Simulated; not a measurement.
**Element substitutions in P**

The parent structure is P in the black-P type structure (space group Cmce, No. 64; a = 3.302 Å, b = 10.691 Å, c = 4.467 Å; layered, stacked along the Cartesian y axis).

Each row replaces one element on all its sites; cell and atoms are relaxed.

All numbers come from r2SCAN+rVV10/PAW, scalar-relativistic without spin-orbit coupling.

Before the change:

| Property | Result |
|---|---|
| Volume per atom | 19.71 Å³ |

Q: The aim is a volume per atom between 22.81 Å³ and 24.28 Å³. Which of these changes reaches it?
(A) P → As
(B) P → Pt
(C) P → Sb

A: A, P → As. It gives 23.53 Å³; P → Pt gives 15.76 Å³; P → Sb gives 31.92 Å³. Changes not listed may reach it too

Whether these cells are dynamically stable was not tested. As relaxed here, Pt and Sb are hypothetical phases, not in the database extracts checked. All final runs are without spin polarisation. Pt (to Fmmm) changed shape or symmetry markedly on relaxing and may have left the parent's structure type. This is not the structure that As has at room temperature and ambient pressure.
